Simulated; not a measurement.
By hand: energy to part CoCl2 (R-3m) into free CoCl2 molecules, per molecule

We look at the energy to part CoCl2 (R-3m) into free CoCl2 molecules, per molecule. Reaction: CoCl2 (R-3m) → CoCl2 (gas).

CoCl2 (R-3m), 3 atoms in the cell; spin state with PBE: net moment 3.0 μB a cell. Conventional cell: a = b = 3.4983 Å, c = 17.3085 Å, α = β = 90.00°, γ = 120.00°.

An isolated CoCl2 molecule (quartet) in a box of 11 × 11 × 16 Å.

Setting: static, neutral cells (PAW) whose structures rest at the PBE+D3(BJ) level. The program runs with its default PAW set. Other levels take these structures, unless marked own geometry. The lattices are those relaxed with PBE+D3(BJ), so at other levels the solids can be strained, which adds to the spread. A dispersion term (D3(BJ), or D4 for r2SCAN) was computed beside these levels and is taken off wherever the name lacks it. No Hubbard U is applied. No search over spin orders was made beyond those shown. Where moments are parallel, another order may lie lower.

Total energies of the cells in eV, at zero smearing width. They compare only within one column; the weights balance every element.

```json
[
 {"cell": "CoCl2 (R-3m)", "atoms": "3", "weight": "−1", "r2SCAN": "-7301.64596", "r2SCAN+D4 (own geometry)": "-7301.92523"},
 {"cell": "CoCl2 (gas)", "atoms": "3", "weight": "+1", "r2SCAN": "-7299.73946", "r2SCAN+D4 (own geometry)": "-7299.75534"}
]
```

r2SCAN: − (-7301.64596) + (-7299.73946) = 1.907 eV.

r2SCAN+D4 (own geometry): − (-7301.92523) + (-7299.75534) = 2.170 eV.

What follows from the r2SCAN value: Per mole of the reaction as written, 1.907 eV × 96.485 = 184.0 kJ.
